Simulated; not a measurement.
The reference is AlP in the zinc blende structure (space group F-43m, No. 216; a = 5.4786 Å).

It is then changed as follows: In replaces 50.0 % of the Al, ordered in a cell of 4 atoms (starting symmetry R3m) and fully relaxed.

The other end (x = 1) is InP in the zinc blende structure (space group F-43m, No. 216): 25.76 Å³/atom, gap 1.03 eV.

Levels (PAW): r2SCAN (500 eV, scalar-relativistic without spin-orbit coupling); HSE06+SOC (420 eV, noncollinear with spin-orbit coupling).

The geometry is relaxed with r2SCAN.

* **r2SCAN band gap**: 1.68 eV
* **r2SCAN valence-band top at Γ**: 0.00, 0.00, -0.30 eV

**Question.** What does HSE06+SOC give at this geometry for the band gap and valence-band top at Γ?

**Answer.** The band gap increases by 0.32 eV (1.68 eV → 2.00 eV); the valence-band top at Γ (three highest Kramers pairs, from the VBM) changes from 0.00, 0.00, -0.30 eV to 0.00, -0.07, -0.35 eV.

Single points use the geometry relaxed with r2SCAN. The hybrid gap comes from the SCF mesh plus the semilocal run's edge points and a few special points and is an upper bound. Differences between runs with and without spin-orbit coupling are approximate. Each cell is one ordered arrangement of few atoms, which overstates ordering effects compared with a random alloy. Stability against distortions was not tested.
